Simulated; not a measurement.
A structure of Mg-slab on WS2 (a run towards one local minimum of the spacing) (WS2 trigonal-prismatic (1H); facing atoms over hollows or bridges; layers strained to one cell) off equilibrium:

```yaml
crystal:
  lattice:
    - [3.15936, 0.00000, 0.00000]
    - [-1.57968, 2.73608, 0.00000]
    - [0.00000, 0.00000, 31.72000]
  atoms:
    - { symbol: S, position: [0.66667, 0.33333, 0.28373] }
    - { symbol: W, position: [0.33333, 0.66667, 0.33323] }
    - { symbol: S, position: [0.66667, 0.33333, 0.38272] }
    - { symbol: Mg, position: [0.00000, 0.00000, 0.47415] }
    - { symbol: Mg, position: [0.33333, 0.66667, 0.55485] }
    - { symbol: Mg, position: [0.00000, 0.00000, 0.63556] }
    - { symbol: Mg, position: [0.33333, 0.66667, 0.71627] }
```

Calculation: PBE+D3(BJ) (plane waves to 420 eV, PAW). Scalar-relativistic, without spin–orbit coupling. Its k-point mesh 15×15×1, Fermi–Dirac width 0.05 eV. A dipole correction is on.

Task: What forces act on the atoms (eV/Å, in the order given)?

Result: 
| atom | Fx | Fy | Fz |
|---|---|---|---|
| S1 | 0.000 | 0.000 | -0.152 |
| W2 | 0.000 | 0.000 | -0.240 |
| S3 | 0.000 | 0.000 | 0.466 |
| Mg4 | 0.000 | 0.000 | -0.103 |
| Mg5 | 0.000 | 0.000 | 0.029 |
| Mg6 | 0.000 | 0.000 | -0.069 |
| Mg7 | 0.000 | 0.000 | 0.069 |
